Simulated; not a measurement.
HF on monolayer 1H WS2, one in a 3x3 cell, energies for each (79.2 Å²). Energies are against HF(g), without zero-point or thermal terms; each row is named by its start.

Host crystal: monolayer 1H WS2, with a band gap (PBE, scalar-relativistic without spin-orbit coupling).

Computed with PBE with D3(BJ) dispersion (plane waves to 420 eV, PAW).

Model: 29-atom slab, 2x2x1 mesh, Fermi-Dirac 0.01 eV, dipole correction, 1 atoms held, the rest relaxed; each run with such symmetry as its start has; no spin, no spin-orbit, no U.

A negative adsorption energy means that the adsorbate is more stable on the surface than in its reference. Starts that drift may end in the same place. Heights count from the host atoms within 0.3 Å of the top one.

```
starting site            E_ads (eV)  height (Å)  nearest host atom (Å)                     bonded to  change of the vacuum step (eV)  lateral drift (Å)
-----------------------  ----------  ----------  ---------------------  ----------------------------  ------------------------------  -----------------
top S                         -0.17        3.15                 S 3.17  none within bonding distance                            0.95                0.0
over W at depth 1.6 Å         -0.18        2.92                 S 3.16  none within bonding distance                            0.78                0.7
hollow S-S-S                  -0.18        2.90                 S 3.16  none within bonding distance                            0.77                0.6
bridge S-S (span 3.2 Å)       -0.18        2.95                 S 3.16  none within bonding distance                            0.81                0.5
```
